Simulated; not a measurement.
Base system: B (space group R-3m, No. 166; a = 4.876 Å, c = 12.499 Å (hexagonal axes)). Axes: x lies along a and z along c of the hexagonal cell.

Calculations: PBEsol, scalar-relativistic without spin-orbit coupling.

The change: every lattice vector is shortened by 0.60 %; the atoms relax in the strained cell.

Question: Predict the stress tensor and what it implies for the stiffness.

Answer: Stress of the strained cell less that of the base (GPa, compression positive):
```
   3.93    0.00    0.00
   0.00    3.93    0.00
   0.00    0.00    4.38
```

Then B = −ΔP/(ΔV/V₀) with ΔV/V₀ = -0.0179 gives secant stiffness values (nonlinear terms included at this strain): B (at held cell shape, above the free-shape value) ≈ 228 GPa.

No phonon test of stability was made.
